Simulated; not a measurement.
Take Cu in the fcc (Cu type) structure (space group Fm-3m, No. 225; a = 3.6299 Å; relaxed with 0.1 eV smearing) as the base. Axes: x, y, z lie along the cube axes.

All numbers come from PBE (PAW; 420 eV plane waves; spin-orbit coupling left out).

For the base:

| Property | Result |
|---|---|
| Pressure | 0.0 GPa |

Now apply this change: compressive biaxial strain of 2.08 % in the plane normal to [111], as in epitaxy on a mismatched substrate; the out-of-plane cell vector and the atoms relax.

Q: How does this affect the out-of-plane strain and pressure?

A: The out-of-plane strain is +1.50 %; the pressure (mean of the normal stresses, compression positive) goes from zero to 4.3 GPa.

Stability against distortions was not tested. The final runs are not spin-polarised.
